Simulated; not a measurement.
One structure in several materials: (111) film, 4 layers, bare. Model cells with vacuum, each cut from its own PBE crystal and relaxed in the symmetry of the start; in-plane lattice held, smallest surface cell. Spin was allowed only where a name says so.

Candidates: Au (fcc); Ca (fcc); Cu (fcc); Ag (fcc). Scalar-relativistic, no spin-orbit coupling.

### Question
Put the candidates in order of work function, lowest first, for PBE.

### Answer
Ca (fcc) (2.9 eV), Ag (fcc) (4.5 eV), Cu (fcc) (4.8 eV), Au (fcc) (5.3 eV)
